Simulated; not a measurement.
The reference is Cu₃N (space group Pm-3m, No. 221; a = 3.765 Å). Axes: x, y, z lie along the cube axes.

Computed with PBEsol, spin-orbit coupling left out.

Before the change:

| Item | Result |
|---|---|
| Valley order | M along ⟨110⟩ 0.02 eV; Γ 1.10 eV |

Modification: tensile biaxial strain of 2.40 % in the plane normal to [001], as in epitaxy on a mismatched substrate; the out-of-plane cell vector and the atoms relax.

Problem. What happens to the valley order and energy relative to the base?

Solution. The valley order (the lowest conduction-band minima on the path, energy above the VBM, named in the base's zone) changes from M along ⟨110⟩ 0.02 eV; Γ 1.10 eV to M along [110] 0.12 eV; M along [011] 0.14 eV; Γ 0.98 eV; X along [001] 1.40 eV; the energy grows by 14 meV/atom.

The levels and masses belong to the bands next to the band gap. Whether these cells are dynamically stable was not tested. All final runs are without spin polarisation.
